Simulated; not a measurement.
Consider TlBr in the CsCl type structure (space group Pm-3m, No. 221; a = 4.053 Å). Axes: x, y, z lie along the cube axes.

Method: PBE (PAW; 420 eV plane waves; no SOC).

Strains are applied to the cell and any free atomic positions relax.

One change was made to it. Results:

```tsv
quantity	base	after
shortest interatomic distance	3.510 Å	3.516 Å
smallest direct gap	1.99 eV	2.00 eV
valley order (the lowest conduction-band minima on the path, energy above the VBM, named in the base's zone)	X along ⟨100⟩ 1.99 eV; R along ⟨111⟩ 2.35 eV	X along [010] 1.99 eV; X along [001] 2.02 eV; R along [111] 2.35 eV
```

Name the change that was made.
A. uniaxial strain ε_zz = −2.50 %
B. uniaxial strain ε_zz = +2.50 %
C. uniaxial strain ε_zz = −3.00 %
D. uniaxial strain ε_zz = +0.50 %

D, uniaxial strain ε_zz = +0.50 %. For comparison, the valley order in the other runs: uniaxial strain ε_zz = +2.50 % gives X along [010] 1.96 eV; X along [001] 2.10 eV; R along [111] 2.35 eV; uniaxial strain ε_zz = −2.50 % gives X along [001] 1.81 eV; X along [010] 1.96 eV; R along [111] 2.13 eV; uniaxial strain ε_zz = −3.00 % gives X along [001] 1.78 eV; X along [010] 1.95 eV; R along [111] 2.09 eV.

Spin-orbit coupling, missing from the scalar runs, can matter with Tl. Gaps are read on the SCF mesh and a high-symmetry path. No phonon test of stability was made.
